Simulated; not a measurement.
In a bare Os wire along [0001], 10 atoms a period, spin-degenerate bands cross the Fermi level 6 times between Γ and the zone edge.

Calculation: PBE (plane waves to 420 eV, PAW). Mesh 1×1×14. No spin polarisation, so a magnetic state wasn't tested. One-dimensional cell, images about 11 Å apart. An idealised model, cut from the bulk lattice. Only distortions within the start's symmetry and period were free. Values not marked SOC lack spin–orbit coupling.

### Question
What are the conductance and the two-terminal resistance of a perfect, endless piece?

### Answer
Each crossing on the half of the zone with k > 0 has a partner at −k, so it gives one mode in each direction. Counting spin there are 12 modes, each carrying e²/h = 38.74 μS. G = 12 × 38.74 = 464.9 μS and R = 1/G = 2.15 kΩ, whatever the length. Scattering by phonons, roughness and contacts can only raise R.
